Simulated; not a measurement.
Structure of molten Hf18O36H (periodic cell): The frame is taken from the liquid, at a set temperature of 3300 K (mean kinetic temperature of the stretch 3420 K), run with the CHGNet potential and a short-range wall. O atoms were pushed apart under 1.9 Å during the dynamics, to hinder bonds among them. The volume is set by the preparation, not predicted. It is a model cell: composition and starting density were chosen by hand, and all elements were melted together. Formal charges leave 1 electron over. Levels lie close to the Fermi energy in this frame, and no moments were tried. The stretch lasted under a few ps.

```yaml
crystal:
  lattice:
    - [8.89627, 0.00000, 0.00000]
    - [0.00000, 8.89627, 0.00000]
    - [0.00000, 0.00000, 8.89627]
  atoms:
    - { symbol: Hf, position: [0.73529, 0.95896, 0.15725] }
    - { symbol: Hf, position: [0.01223, 0.66258, 0.29284] }
    - { symbol: Hf, position: [0.77354, 0.22738, 0.87562] }
    - { symbol: Hf, position: [0.26928, 0.10151, 0.30304] }
    - { symbol: Hf, position: [0.72910, 0.59881, 0.47591] }
    - { symbol: Hf, position: [0.27340, 0.74029, 0.67072] }
    - { symbol: Hf, position: [0.92974, 0.79307, 0.91492] }
    - { symbol: Hf, position: [0.18613, 0.19233, 0.86349] }
    - { symbol: Hf, position: [0.57703, 0.99337, 0.54179] }
    - { symbol: Hf, position: [0.22362, 0.50999, 0.97012] }
    - { symbol: Hf, position: [0.49174, 0.93870, 0.92454] }
    - { symbol: Hf, position: [0.92173, 0.32454, 0.16147] }
    - { symbol: Hf, position: [0.50700, 0.39555, 0.10403] }
    - { symbol: Hf, position: [0.42654, 0.71476, 0.29096] }
    - { symbol: Hf, position: [0.96588, 0.91002, 0.56948] }
    - { symbol: Hf, position: [0.05839, 0.35207, 0.54950] }
    - { symbol: Hf, position: [0.49319, 0.30202, 0.59864] }
    - { symbol: Hf, position: [0.58147, 0.60919, 0.88875] }
    - { symbol: O, position: [0.10832, 0.62820, 0.56256] }
    - { symbol: O, position: [0.63016, 0.82748, 0.32430] }
    - { symbol: O, position: [0.94569, 0.88037, 0.21299] }
    - { symbol: O, position: [0.61462, 0.51937, 0.29068] }
    - { symbol: O, position: [0.19006, 0.72208, 0.92617] }
    - { symbol: O, position: [0.61670, 0.84330, 0.76619] }
    - { symbol: O, position: [0.72676, 0.70942, 0.00611] }
    - { symbol: O, position: [0.63625, 0.52187, 0.66713] }
    - { symbol: O, position: [0.29035, 0.32141, 0.05922] }
    - { symbol: O, position: [0.14445, 0.97964, 0.47063] }
    - { symbol: O, position: [0.22499, 0.61345, 0.31979] }
    - { symbol: O, position: [0.65006, 0.06152, 0.96508] }
    - { symbol: O, position: [0.62907, 0.17039, 0.70944] }
    - { symbol: O, position: [0.80775, 0.05321, 0.49699] }
    - { symbol: O, position: [0.03252, 0.56311, 0.08067] }
    - { symbol: O, position: [0.43853, 0.27580, 0.26874] }
    - { symbol: O, position: [0.04887, 0.95152, 0.77743] }
    - { symbol: O, position: [0.50796, 0.38592, 0.85989] }
    - { symbol: O, position: [0.47411, 0.89794, 0.14842] }
    - { symbol: O, position: [0.31094, 0.99294, 0.82495] }
    - { symbol: O, position: [0.19619, 0.39083, 0.77294] }
    - { symbol: O, position: [0.18412, 0.99117, 0.14058] }
    - { symbol: O, position: [0.46245, 0.71726, 0.50893] }
    - { symbol: O, position: [0.97693, 0.22493, 0.70678] }
    - { symbol: O, position: [0.01698, 0.22256, 0.35266] }
    - { symbol: O, position: [0.39042, 0.59954, 0.09914] }
    - { symbol: O, position: [0.89926, 0.45795, 0.41234] }
    - { symbol: O, position: [0.60379, 0.20748, 0.45398] }
    - { symbol: O, position: [0.83523, 0.41783, 0.96843] }
    - { symbol: O, position: [0.88636, 0.64087, 0.77845] }
    - { symbol: O, position: [0.40872, 0.97358, 0.38270] }
    - { symbol: O, position: [0.41741, 0.72966, 0.85341] }
    - { symbol: O, position: [0.29371, 0.26717, 0.51069] }
    - { symbol: O, position: [0.94449, 0.16692, 0.01318] }
    - { symbol: O, position: [0.73313, 0.21540, 0.18715] }
    - { symbol: O, position: [0.86262, 0.75496, 0.45006] }
    - { symbol: H, position: [0.09327, 0.05772, 0.42075] }
```

All values below come from PBE, scalar-relativistic without spin-orbit coupling (plane waves to 420 eV, PAW). Sampling: the zone centre alone; Fermi-Dirac width 0.1 eV; no spin polarisation, though the count of electrons is odd. One k-point is coarse where levels lie close to the Fermi energy, as here: forces can move by some tenths of an eV/Å on a denser mesh.

Problem. What static pressure (without the ions' kinetic part) does the frame have on this sampling and cutoff?

Solution. 7.14 GPa

Problem. Which atoms bear the largest forces, and how large is the r.m.s. force component?

Solution. Hf13 (7.01 eV/Å along [0.21, -0.49, 0.85]), Hf18 (6.65 eV/Å along [0.58, -0.15, -0.80]), Hf5 (5.92 eV/Å along [-0.90, -0.42, 0.08]), Hf17 (5.65 eV/Å along [0.07, 0.98, 0.19]), Hf8 (5.37 eV/Å along [-0.41, -0.86, 0.31]), Hf11 (5.36 eV/Å along [-0.84, -0.52, 0.15]), Hf10 (5.15 eV/Å along [-0.46, 0.87, -0.19]), Hf4 (5.12 eV/Å along [0.02, 0.73, -0.68]). The r.m.s. component is 2.13 eV/Å.
